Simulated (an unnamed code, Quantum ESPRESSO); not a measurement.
# Code comparison for FeAs2 (P1, 6 atoms in the cell)

Self-consistent single point.

```yaml
crystal:
  lattice:
    - [5.24610, 0.00000, 0.00000]
    - [0.00000, 5.96022, 0.00000]
    - [0.00000, 0.00000, 2.87388]
  atoms:
    - { symbol: Fe, position: [0.00479, 0.99521, 0.00285] }
    - { symbol: Fe, position: [0.48401, 0.49974, 0.49724] }
    - { symbol: As, position: [0.18626, 0.36282, 0.98356] }
    - { symbol: As, position: [0.82684, 0.63988, 0.00411] }
    - { symbol: As, position: [0.67441, 0.14630, 0.49333] }
    - { symbol: As, position: [0.32370, 0.85606, 0.51892] }
```

Shared settings, as the unnamed code writes them: kpoints.mp_grid.grid = 3 3 5; magnetization.spin_orbit = true; scf.occupations.method = fermi_dirac; scf.occupations.width = 0.01 eV. Potentials and cutoffs stand in the table.

```tsv
code	model	pressure (GPa)	largest force (eV/Å)	cutoff
Quantum ESPRESSO	LDA (PZ), spin-orbit coupling, PSlibrary fully relativistic ultrasoft (LDA) pseudopotentials	-4.85	1.777	55 Ry
unnamed code	LDA (PW92) with spin-orbit coupling, default PAW files made with PBE	-6.04	1.689	420 eV
```

Size of the force on each atom (eV/Å): Sizes of forces hide their directions.

| code | Fe1 | Fe2 | As3 | As4 | As5 | As6 |
|---|---|---|---|---|---|---|
| Quantum ESPRESSO | 0.830 | 1.777 | 1.185 | 0.545 | 0.903 | 0.681 |
| unnamed code | 0.787 | 1.689 | 1.095 | 0.530 | 0.884 | 0.672 |

The spread over the programs that give each value: pressure within 1.19 GPa; largest force within 0.088 eV/Å.

The unnamed code's pressure is given at a fixed set of plane waves, as the other plane-wave codes print theirs; with its correction for the finite basis it is -5.96 GPa. The same LDA comes in different parametrisations, which differ slightly.

The shared mesh is coarse (it stands for a supercell whose shortest vector is 14 Å), so the values are not converged in it.

The starting cell comes from a database of computed structures (which also holds hypothetical and non-ambient phases and stackings), without a prior relaxation at this level. Its atoms were displaced at random from the sites of space group no. 58.

Keys are those of the unnamed code.
